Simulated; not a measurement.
# Gaps and masses across 11 crystals of space group Fm-3m

All by the program with PBEsol, rigid bands; geometry: cell and atoms relaxed with PBEsol.

| Crystal | volume per atom (Å³) | band gap | electron conductivity mass | E_g(mₑ/m* − 1) |
|---|---|---|---|---|
| AgBr | 22.8 | 0.50 eV | 0.188 mₑ | 2.2 eV |
| AgCl | 20.2 | 0.73 eV | 0.26 mₑ | 2.1 eV |
| BaS | 31.7 | 2.04 eV | 0.43 mₑ | - |
| CsH | 30.6 | 2.07 eV | 0.46 mₑ | - |
| CaS | 22.3 | 2.16 eV | 0.41 mₑ | - |
| SrO | 16.8 | 3.20 eV | 0.51 mₑ | - |
| KBr | 35.1 | 4.34 eV | 0.38 mₑ | 7.1 eV |
| MgO | 9.4 | 4.62 eV | 0.35 mₑ | 8.5 eV |
| RbCl | 35.0 | 4.90 eV | 0.43 mₑ | 6.6 eV |
| KF | 18.7 | 6.15 eV | 0.55 mₑ | - |
| NaF | 12.4 | 6.20 eV | 0.57 mₑ | - |

The last column is given only where the electrons sit in one nearly round valley (density-of-states mass close to the conductivity mass). KF and NaF, with heavier electrons, are left out of it, though their conduction minimum is a single valley at Γ too.

Question: Does the electron mass follow the gap, and the gap the size of the cell?

Answer: The mass follows the gap loosely (rank correlation 0.62), and the gap follows the volume per atom weakly at most (-0.32). Rows with one valley and with several are mixed here. Lightest electrons: AgBr (Fm-3m); heaviest: NaF (Fm-3m).

Question: Two-band k·p theory gives mₑ/m* = 1 + E_P/E_g for a minimum at Γ. Does one E_P serve the rows of the last column?

Answer: The column has a median of 6.6 eV and runs from 2.1 to 8.5 eV. So one E_P doesn't describe the set with these gaps. In AgBr and AgCl the gap is indirect, with the valence maximum away from Γ; the rule needs the larger direct gap at Γ, so their values come out too low. The rule holds for a direct gap between s-like and p-like states; remote bands and masses at 300 K (above the band-edge mass in narrow gaps) make the implied E_P low.

Masses are for dilute carriers at 300 K, harmonic means over directions unless an axis is named. Spin-orbit coupling is left out.

Formula and space group known from diffraction (Crystallography Open Database), not checked to be the room-temperature form: BaS (Fm-3m), CsH (Fm-3m).
